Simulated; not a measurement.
## A computed series for Ag: response to strain

Take Ag in the fcc (Cu type) structure (space group Fm-3m, No. 225; a = 4.1483 Å; relaxed with 0.1 eV smearing) as the base. Axes: x, y, z lie along the cube axes.

Strains are applied to the cell and any free atomic positions relax; under biaxial strain the out-of-plane vector relaxes too.

Calculations: PBE/PAW, without spin-orbit coupling.

Candidates:
(a) biaxial strain +2.00 %, plane normal [001], relaxed out of plane
(b) biaxial strain −1.50 %, plane normal [001], relaxed out of plane
(c) biaxial strain −2.50 %, plane normal [001], relaxed out of plane
(d) biaxial strain −1.00 %, plane normal [001], relaxed out of plane

Problem. Order them by out-of-plane strain, highest first.

Solution. (c) biaxial strain −2.50 %, plane normal [001], relaxed out of plane (+3.63 %), (b) biaxial strain −1.50 %, plane normal [001], relaxed out of plane (+2.21 %), (d) biaxial strain −1.00 %, plane normal [001], relaxed out of plane (+1.48 %), (a) biaxial strain +2.00 %, plane normal [001], relaxed out of plane (-3.00 %)

Whether these cells are dynamically stable was not tested.
